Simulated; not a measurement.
Band offset of GaAs/InP (001) on Ge by the potential line-up, from a (001) superlattice of 6 double layers of GaAs and 6 of InP (both in the zinc blende type), in-plane lattice that of Ge; the last plane of InP is replaced by that of GaAs, so both interfaces are alike; the cell holds Ga6As7In6P5. Offsets are the edge of InP less that of GaAs.

Levels used, each named beside its values: PBE (plane waves to 420 eV, PAW); HSE06 (plane waves to 420 eV, PAW); HSE06 with spin-orbit coupling (plane waves to 420 eV, PAW). Geometries and values that name no level are of the first. Values not marked SOC have no spin–orbit coupling; PBE gaps are too small against experiment. Its k-point mesh 8×8×1, Fermi–Dirac width 0.01 eV. HSE06 ran on meshes of its own (4×4×1, 5×5×4, 5×5×3, 4×4×3); its edges and gaps are taken over the mesh and over extra points off it, mostly where PBE has its edges.

```csv
quantity (eV),GaAs,InP
valence edge over the bulk's mean potential (HSE06),1.196,3.209
conduction edge over the same (HSE06),2.136,4.460
```

In the superlattice the mean electrostatic potential energy in InP lies -2.197 eV against that in GaAs (PBE).

Work out the offsets and the type of alignment.

Valence: 3.209 − (1.196) + (-2.197) ≈ -0.2 eV. Conduction: 4.460 − (2.136) + (-2.197) = +0.13 eV. The junction is type I (straddling).
